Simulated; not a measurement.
Start of a relaxation of a free linear chain of I atoms:

```yaml
crystal:
  lattice:
    - [11.00000, 0.00000, 0.00000]
    - [0.00000, 11.00000, 0.00000]
    - [0.00000, 0.00000, 5.80000]
  atoms:
    - { symbol: I, position: [0.50000, 0.50000, 0.00000] }
    - { symbol: I, position: [0.50000, 0.50000, 0.50000] }
```

Computed with PBE (plane waves to 420 eV, PAW). Mesh 1×1×52. No spin polarisation, so a magnetic state wasn't tested. It repeats along c; a and b span vacuum. A hypothetical model. Values not marked SOC lack spin–orbit coupling. Fermi–Dirac width 0.02 eV. The period is free, but symmetry keeps the atoms equally spaced, so pairing into I₂ molecules wasn't tested.

Question: What does it relax into, and how much energy is released?

Answer: The free energy falls by 0.008 eV a period.

```yaml
crystal:
  lattice:
    - [11.00000, 0.00000, 0.00000]
    - [0.00000, 11.00000, 0.00000]
    - [0.00000, 0.00000, 5.87324]
  atoms:
    - { symbol: I, position: [0.50000, 0.50000, 0.00000] }
    - { symbol: I, position: [0.50000, 0.50000, 0.50000] }
```
